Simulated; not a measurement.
System: CsCl-type TiCo. Method: PBE-D3(BJ) (plane waves, PAW).

Numerical settings: plane-wave cutoff 520 eV, 18×18×18 k mesh, Fermi–Dirac smearing 0.05 eV, no spin polarisation, scalar-relativistic PAW data made under PBE.

Energies at three volumes about the minimum:

```
V (Å³/atom)  E − E_lowest (meV/atom)
-----------  -----------------------
12.374                          3.13
12.626                          0.00
12.879                          2.99
```

**Question.** Fit a parabola by hand: where is the minimum, what lattice constant follows, and what is the bulk modulus?

**Answer.** Slopes: (0.00 − 3.13)/(12.626 − 12.374) = -12.421 and (2.99 − 0.00)/(12.879 − 12.626) = 11.818 meV/Å³. Curvature E″ = 2 × (11.818 − (-12.421))/(12.879 − 12.374) = 95.996 meV/Å⁶. From the middle of the first interval, the slope vanishes at V0 = 12.5000 − (-12.421)/95.996 = 12.629 Å³/atom. B = V0 E″ = 12.629 × 95.996 meV/Å³ × 0.1602 GPa per meV/Å³ = 194 GPa. With 2 atoms in the cube, a = (2 × 12.629)^(1/3) = 2.934 Å. The full Birch–Murnaghan fit to all volumes gives V0 = 12.625 Å³/atom and B0 = 194 GPa.

Measured, for comparison: bulk modulus 154 GPa, lattice constant a 2.995 Å (room temperature, no zero-point or thermal correction; as tabulated in Yamada et al. (2019), arXiv:1910.09660). Computed (rounded) less measured: bulk modulus +26 %.

The program is an electronic-structure code.
